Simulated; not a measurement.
Start from CuI in the zinc blende structure (space group F-43m, No. 216).

```xyz
2
Lattice="0.0000 3.0397 3.0397 3.0397 0.0000 3.0397 3.0397 3.0397 0.0000" Properties=species:S:1:pos:R:3 pbc="T T T"
I      4.5595     4.5595     4.5595
Cu     0.0000     0.0000     0.0000
```

Cartesian axes are those of the cell as printed.

The values are results of DFT with PBE, PAW potentials and a 420 eV plane-wave cutoff, without spin-orbit coupling, not measurements.

Free-standing slabs (2 atom(s) a layer) normal to [110] with 15 Å of vacuum; in-plane cell held at bulk.

One change was made to it. Results:

```csv
quantity,base,after
gap character,–,"indirect, Γ → X"
band gap,1.10 eV,1.13 eV
```

Task: Which change produced these results?
A) 4 layers
B) 7 layers
C) 3 layers
D) 1 layer

Result: C, 3 layers. For comparison, the band gap in the other runs: 1 layer gives 2.36 eV; 4 layers gives 1.62 eV; 7 layers gives 1.41 eV.

Spin-orbit coupling, missing from the scalar runs, can matter with I. Stability against distortions was not tested. The final runs are not spin-polarised. k-point labels follow each cell's own Brillouin zone.
